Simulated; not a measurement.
AlAs: element substitutions

Take AlAs in the zinc blende structure (space group F-43m, No. 216) as the base.

```
CELL_PARAMETERS angstrom
      0.00000     2.83898     2.83898
      2.83898     0.00000     2.83898
      2.83898     2.83898     0.00000
ATOMIC_POSITIONS crystal
  As 0.75000 0.75000 0.75000
  Al 0.00000 0.00000 0.00000
```

Each row replaces one element on all its sites; cell and atoms are relaxed.

Levels (PAW): r2SCAN (500 eV, no SOC); HSE06 (420 eV, no SOC).

Band gaps by level, all at the geometries relaxed with r2SCAN:

| case | r2SCAN | HSE06 |
|---|---|---|
| base | 1.82 eV | 2.09 eV |
| Al → Ga | 0.96 eV | 1.36 eV |
| Al → In | 0.08 eV | 0.36 eV |

Single points use the geometry relaxed with r2SCAN. HSE06 was sampled on its mesh, a few special points and the semilocal edge points, so its gap is an upper bound. Whether these cells are dynamically stable was not tested. The zero or small gap of InAs can change with the level of theory.
